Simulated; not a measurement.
# Band offsets of GaN against AlN

Offsets in eV, GaN less AlN, by the potential line-up in superlattices of n layers of AlN and m of GaN; lattices are PBE's; HSE06 edges stand on the PBE line-up; where a layer carries a field, the mean of both interfaces. Materials are held in the type named, stable or not.

Levels used, each named beside its values: PBE (plane waves to 420 eV, PAW); HSE06 (plane waves to 420 eV, PAW). Geometries and values that name no level are of the first. Scalar-relativistic, without spin–orbit coupling; PBE gaps are too small against experiment. HSE06 ran on meshes of its own (7×7×5, 7×7×4, 6×6×5, 6×6×4 and others); its edges and gaps are taken over the mesh and over extra points off it, mostly where PBE has its edges.

```json
[
 {"type and plane": "(1) zinc blende (001)", "in-plane lattice": "AlN -2 %", "n/m": "6/6", "interfaces": "plain", "ΔEv PBE": "+0.94", "ΔEc PBE": "-0.59", "ΔEv HSE06": "+1.04", "ΔEc HSE06": "-0.45"},
 {"type and plane": "(2) zinc blende (001)", "in-plane lattice": "AlN +1 %", "n/m": "6/6", "interfaces": "plain", "ΔEv PBE": "+0.76", "ΔEc PBE": "-0.83", "ΔEv HSE06": "+0.86", "ΔEc HSE06": "-0.70"},
 {"type and plane": "(3) zinc blende (001)", "in-plane lattice": "AlN +2 %", "n/m": "6/6", "interfaces": "plain", "ΔEv PBE": "+0.65", "ΔEc PBE": "-0.86", "ΔEv HSE06": "+0.75", "ΔEc HSE06": "-0.74"},
 {"type and plane": "(4) zinc blende (001)", "in-plane lattice": "AlN +3 %", "n/m": "6/6", "interfaces": "plain", "ΔEv PBE": "+0.54", "ΔEc PBE": "-0.90", "ΔEv HSE06": "+0.64", "ΔEc HSE06": "-0.78"},
 {"type and plane": "(5) zinc blende (001)", "in-plane lattice": "AlN", "n/m": "6/6", "interfaces": "plain", "ΔEv PBE": "+0.88", "ΔEc PBE": "-0.80", "ΔEv HSE06": "+0.98", "ΔEc HSE06": "-0.67"},
 {"type and plane": "(6) zinc blende (001)", "in-plane lattice": "GaN -1 %", "n/m": "6/6", "interfaces": "plain", "ΔEv PBE": "+0.62", "ΔEc PBE": "-0.87", "ΔEv HSE06": "+0.72", "ΔEc HSE06": "-0.75"},
 {"type and plane": "(7) zinc blende (001)", "in-plane lattice": "GaN -3 %", "n/m": "6/6", "interfaces": "plain", "ΔEv PBE": "+0.86", "ΔEc PBE": "-0.80", "ΔEv HSE06": "+0.96", "ΔEc HSE06": "-0.68"},
 {"type and plane": "(8) zinc blende (001)", "in-plane lattice": "GaN", "n/m": "6/6", "interfaces": "plain", "ΔEv PBE": "+0.51", "ΔEc PBE": "-0.92", "ΔEv HSE06": "+0.61", "ΔEc HSE06": "-0.80"},
 {"type and plane": "(9) zinc blende (001)", "in-plane lattice": "SiC", "n/m": "6/6", "interfaces": "plain", "ΔEv PBE": "+0.90", "ΔEc PBE": "-0.74", "ΔEv HSE06": "+1.00", "ΔEc HSE06": "___"},
 {"type and plane": "(10) zinc blende (110)", "in-plane lattice": "GaN", "n/m": "7/7", "interfaces": "plain", "ΔEv PBE": "+0.51", "ΔEc PBE": "-0.98", "ΔEv HSE06": "+0.61", "ΔEc HSE06": "-0.87"},
 {"type and plane": "(11) zinc blende (110)", "in-plane lattice": "SiC", "n/m": "7/7", "interfaces": "plain", "ΔEv PBE": "+0.97", "ΔEc PBE": "-0.67", "ΔEv HSE06": "+1.06", "ΔEc HSE06": "-0.54"},
 {"type and plane": "(12) zinc blende (111)", "in-plane lattice": "AlN", "n/m": "4/5", "interfaces": "plain", "ΔEv PBE": "+0.93", "ΔEc PBE": "-0.69", "ΔEv HSE06": "+1.02", "ΔEc HSE06": "-0.56"},
 {"type and plane": "(13) zinc blende (111)", "in-plane lattice": "GaN", "n/m": "4/5", "interfaces": "plain", "ΔEv PBE": "+0.52", "ΔEc PBE": "-0.99", "ΔEv HSE06": "+0.62", "ΔEc HSE06": "-0.88"},
 {"type and plane": "(14) zinc blende (111)", "in-plane lattice": "SiC", "n/m": "4/5", "interfaces": "plain", "ΔEv PBE": "+0.96", "ΔEc PBE": "-0.65", "ΔEv HSE06": "+1.05", "ΔEc HSE06": "-0.52"}
]
```

Question: Complete the blanks.

Answer: 
- (9) zinc blende (001), ΔEc HSE06: -0.61
